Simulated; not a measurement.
Start of a relaxation of In(As,Sb) alloy cell In8As5Sb3 (zinc blende start), prepared with a machine-learned potential:

```yaml
crystal:
  lattice:
    - [-6.35515, 6.35503, 6.35515]
    - [6.35515, -6.35502, 6.35514]
    - [6.35514, 6.35500, -6.35514]
  atoms:
    - { symbol: In, position: [0.00261, 0.23643, 0.73564] }
    - { symbol: In, position: [0.01338, 0.50008, 0.50044] }
    - { symbol: In, position: [0.98634, 0.73722, 0.23654] }
    - { symbol: In, position: [0.25016, 0.00000, 0.76335] }
    - { symbol: In, position: [0.01364, 0.00000, 0.00087] }
    - { symbol: In, position: [0.24912, 0.26278, 0.49933] }
    - { symbol: In, position: [0.23392, 0.48304, 0.24747] }
    - { symbol: In, position: [0.48564, 0.73622, 0.75252] }
    - { symbol: In, position: [0.24929, 0.76265, 0.99910] }
    - { symbol: In, position: [0.49777, 0.00000, 0.48404] }
    - { symbol: In, position: [0.48664, 0.23735, 0.23645] }
    - { symbol: In, position: [0.75088, 0.51696, 0.76444] }
    - { symbol: In, position: [0.51330, 0.49992, 0.00037] }
    - { symbol: In, position: [0.76617, 0.76357, 0.49921] }
    - { symbol: In, position: [0.75081, 0.00000, 0.26352] }
    - { symbol: In, position: [0.74941, 0.26378, 0.01629] }
    - { symbol: Sb, position: [0.25374, 0.50344, 0.99974] }
    - { symbol: As, position: [0.24640, 0.75016, 0.75030] }
    - { symbol: Sb, position: [0.24188, 0.00000, 0.49993] }
    - { symbol: As, position: [0.49624, 0.24984, 0.00013] }
    - { symbol: As, position: [0.24985, 0.24604, 0.24966] }
    - { symbol: As, position: [0.49619, 0.49606, 0.75010] }
    - { symbol: Sb, position: [0.49980, 0.74556, 0.49991] }
    - { symbol: Sb, position: [0.75370, 0.00000, 0.00413] }
    - { symbol: As, position: [0.49978, 0.00000, 0.24140] }
    - { symbol: Sb, position: [0.75424, 0.25444, 0.75434] }
    - { symbol: Sb, position: [0.75029, 0.49656, 0.49630] }
    - { symbol: As, position: [0.00380, 0.75396, 0.00362] }
    - { symbol: As, position: [0.75014, 0.74976, 0.24620] }
    - { symbol: As, position: [0.00435, 0.00000, 0.75418] }
    - { symbol: As, position: [0.00038, 0.25024, 0.49644] }
    - { symbol: As, position: [0.00013, 0.50394, 0.25403] }
```

Calculation: PBE (plane waves to 420 eV, PAW). No spin–orbit coupling. Its k-point mesh 3×3×3, Fermi–Dirac width 0.01 eV.

Held fixed: nothing of the cell; free forces relaxed under 0.03 eV/Å.

Question: What does it relax into, and how much energy is released?

Answer: The energy falls by 0.220 eV, and the end has space group Cm, which the start had and the run cannot lower.

```yaml
crystal:
  lattice:
    - [-6.35419, 6.34819, 6.35419]
    - [6.35268, -6.34917, 6.35366]
    - [6.35516, 6.35014, -6.35516]
  atoms:
    - { symbol: In, position: [0.00354, 0.24056, 0.73956] }
    - { symbol: In, position: [0.00901, 0.49987, 0.50210] }
    - { symbol: In, position: [0.99185, 0.74171, 0.24083] }
    - { symbol: In, position: [0.25339, 0.00000, 0.75925] }
    - { symbol: In, position: [0.00822, 0.00000, 0.99980] }
    - { symbol: In, position: [0.25014, 0.25829, 0.49911] }
    - { symbol: In, position: [0.23621, 0.48558, 0.24571] }
    - { symbol: In, position: [0.48974, 0.74194, 0.75352] }
    - { symbol: In, position: [0.24765, 0.75689, 0.99890] }
    - { symbol: In, position: [0.49716, 0.00000, 0.48641] }
    - { symbol: In, position: [0.49076, 0.24311, 0.24202] }
    - { symbol: In, position: [0.75063, 0.51442, 0.76012] }
    - { symbol: In, position: [0.50913, 0.50013, 0.00222] }
    - { symbol: In, position: [0.76298, 0.75944, 0.49900] }
    - { symbol: In, position: [0.75115, 0.00000, 0.25907] }
    - { symbol: In, position: [0.74780, 0.25806, 0.01158] }
    - { symbol: Sb, position: [0.25148, 0.50052, 0.99929] }
    - { symbol: As, position: [0.24760, 0.74972, 0.75186] }
    - { symbol: Sb, position: [0.24600, 0.00000, 0.49911] }
    - { symbol: As, position: [0.49789, 0.25028, 0.00214] }
    - { symbol: As, position: [0.24794, 0.24602, 0.24827] }
    - { symbol: As, position: [0.49781, 0.49979, 0.75220] }
    - { symbol: Sb, position: [0.49869, 0.74643, 0.49842] }
    - { symbol: Sb, position: [0.75168, 0.00000, 0.00334] }
    - { symbol: As, position: [0.49830, 0.00000, 0.24317] }
    - { symbol: Sb, position: [0.75226, 0.25357, 0.75199] }
    - { symbol: Sb, position: [0.75096, 0.49948, 0.49877] }
    - { symbol: As, position: [0.00192, 0.75398, 0.00226] }
    - { symbol: As, position: [0.75204, 0.75015, 0.24789] }
    - { symbol: As, position: [0.00617, 0.00000, 0.75193] }
    - { symbol: As, position: [0.00189, 0.24985, 0.49774] }
    - { symbol: As, position: [0.99802, 0.50021, 0.25241] }
```
